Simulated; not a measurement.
## monolayer 1T SnS2: the defect C on the S site

These are PBE, PAW (plane waves to 420 eV) values and carry that method's errors. A supercell of 48 sites (4×4×1 repeats of a cell of 3 atoms) was used; the energies come from a 3×3×1 Γ-centred sampling of its zone. Site at the start: the S site. Finite-size and sampling errors can reach tenths of an eV here.  Spin–orbit coupling is left out. Each state is the lowest found from its start.

| charge | moment (μB) | point group | largest move off a lattice site (Å) | above the lowest spin state (eV) |
|---|---|---|---|---|
| 0 | not spin-polarised | C3v | 0.85 | 0.00 |
| 0 | 2.0 | Cs | 0.74 | 0.21 |

Point groups are those of the whole cell at tolerances of 0.03 and 0.1 Å ("near" where only the looser one holds); none is given for unsettled states.

All states together cost roughly 7 core-hours.
